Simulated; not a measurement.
An input (PBEsol, PAW, 420 eV (without spin-orbit coupling)):

Input:
```yaml
crystal:
  lattice:
    - [7.3784877727, 0, 0]
    - [0, 3.0547759835, 0]
    - [0, 0, 4.2596680438]
  atoms:
    - { symbol: Pt, position: [0.4110098986, 0.75, 0.7487811265] }
    - { symbol: Pt, position: [0.9110098986, 0.75, 0.7512188735] }
    - { symbol: Pt, position: [0.5889901014, 0.25, 0.2512188735] }
    - { symbol: Pt, position: [0.0889901014, 0.25, 0.2487811265] }
    - { symbol: C, position: [0.6732902709, 0.75, 0.9749832992] }
    - { symbol: C, position: [0.1732902709, 0.75, 0.5250167008] }
    - { symbol: C, position: [0.3267097291, 0.25, 0.0250167008] }
    - { symbol: C, position: [0.8267097291, 0.25, 0.4749832992] }
basis: { ecutwfc: 420, ecutrho_ratio: 4, xc_grid: 2, fft_grid_basis: typed }
kpoints: { mp_grid: { grid: [7, 15, 11] } }
hamiltonian:
  xc: pbesol
  dispersion: none
  pseudopotentials: { kind: paw }
scf: { occupations: { method: fermi_dirac, width: 0.05 }, convergence: { dr2_threshold: 0.0000000008 } }
output: { forces: true, stress: true }
checkpoint: { write: state.ck, write_every: 1000 }
```

### Question
Which set-up lines will the program print for symmetry, k-points, plane waves at Γ and bands?

### Answer
Space group Pnma (ITA 62) with 8 operations, k-points 192 of 1155, 1853 plane waves at Γ, 52 bands.

Swap products start from the parent's structure and symmetry; they can be hypothetical, and stability was not tested. No spin polarisation for PtC.
